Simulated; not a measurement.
Levels about the gap of amorphous Ti₂₄O₄₈ (72 atoms in a cell of 951 Å³, 3.35 g/cm³; zone centre alone, so wide bands show as single levels with stretches between that a denser mesh fills), at the geometry that PBE relaxed, where it gives 1.6 GPa on a denser mesh. The participation number counts the atoms over which a state spreads; weights are charges in smoothed Voronoi cells. The levels come from a single point, so bond lengths are those of that geometry. Method of the levels: PBE, scalar-relativistic without spin-orbit coupling. Sampling: the zone centre alone; Fermi-Dirac width 0.02 eV; no spin polarisation. At PBE the level at each edge of the gap spreads over fewer atoms than the others listed on its side, but neither sits on a single atom.

The cell was made by melting and quenching with the CHGNet potential and then relaxed with DFT. O atoms were pushed apart under 1.9 Å during the dynamics, to hinder bonds among them. The hot cell started wider than the set density and was brought back towards it in steps. It is the lowest in DFT energy of 2 quenches. It is a model cell: composition and starting density were chosen by hand, and all elements were melted together. No dispersion term was used. A short ab initio anneal came between quench and relaxation. Its density started from a set value of 3.35 and ended at 3.35 g/cm³. The simulated quench (nominally 240 K/ps over its main leg) is rapid and tends to freeze in more defects than a deposited or slowly cooled glass has. A cell of this size samples the disorder only roughly. The volume was held where the preparation left it and the shape relaxed, at a PBE pressure of 1.6 GPa. Stress components on the final sampling reach 1.7 GPa.

```csv
"E - E(highest filled), eV",filling,participation number,largest on,weight O,weight Ti
-0.26,filled,29.5,"O, 2 neighbours",0.93,0.07
-0.25,filled,19.3,"O, 2 neighbours",0.92,0.08
-0.21,filled,30.4,"O, 3 neighbours",0.93,0.07
-0.18,filled,15.8,"O, 2 neighbours",0.92,0.08
-0.15,filled,18.0,"O, 3 neighbours",0.94,0.06
-0.03,filled,13.4,"O, 2 neighbours",0.94,0.06
0.00,filled,10.6,"O, 2 neighbours",0.94,0.06
2.70,empty,8.6,"Ti, 6 neighbours",0.19,0.81
2.77,empty,10.1,"Ti, 6 neighbours",0.21,0.79
2.84,empty,9.2,"Ti, 6 neighbours",0.18,0.82
2.96,empty,17.1,"Ti, 6 neighbours",0.20,0.80
2.97,empty,17.8,"Ti, 6 neighbours",0.21,0.79
3.00,empty,17.9,"Ti, 6 neighbours",0.18,0.82
3.04,empty,12.4,"Ti, 6 neighbours",0.19,0.81
```

Most localised among these is the empty level at +2.70 eV, which still spreads over several atoms; its largest share is on a Ti atom, which has 6 neighbours (O 1.84 Å, O 1.94 Å, O 1.95 Å, O 2.04 Å, O 2.11 Å, O 2.17 Å).
